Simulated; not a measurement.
OH on the 1x1 (111) surface of fcc Pt, one in a 1x1 cell, energies for each (6.8 Å²). Energies are against H2O(g) − ½ H2(g), without zero-point or thermal terms; each row is named by its start. No converged result for: 1 more start.

All values below come from PBE (plane waves to 420 eV, PAW).

Set-up: 6 atoms, 6.9 Å thick at the start under the adsorbate (thin: gaps and levels are the slab's own); mesh 12x12x1; 0.1 eV smearing; dipole correction on; 2 atoms held, the rest relaxed; each run with such symmetry as its start has; no spin, no spin-orbit, no U, no dispersion correction.

A negative adsorption energy means that the adsorbate is more stable on the surface than in its reference. All three starts end in the same kind of structure: OH bridges two Pt atoms, and the whole top Pt layer has slid sideways by over 0.8 Å, from hollow to bridge positions over the layer below. The 1x1 cell lets the layer slide as one, so these energies aren't those of OH on the ordinary fcc-stacked surface. The drift is the adsorbate's against the fixed bottom layers, so a small one doesn't mean that OH kept its site. Heights count from the host atoms within 0.3 Å of the top one.

```tsv
starting site	E_ads (eV)	height (Å)	nearest host atom (Å)	bonded to	Δ work function (eV)	lateral drift (Å)
hollow Pt-Pt-Pt over Pt at depth 2.3 Å	1.12	1.70	Pt 2.20	2 Pt	-0.62	0.1
hollow Pt-Pt-Pt over Pt at depth 4.6 Å	1.12	1.70	Pt 2.21	2 Pt	-0.61	1.6
bridge Pt-Pt (span 2.8 Å)	1.12	1.70	Pt 2.20	2 Pt	-0.60	0.9
```
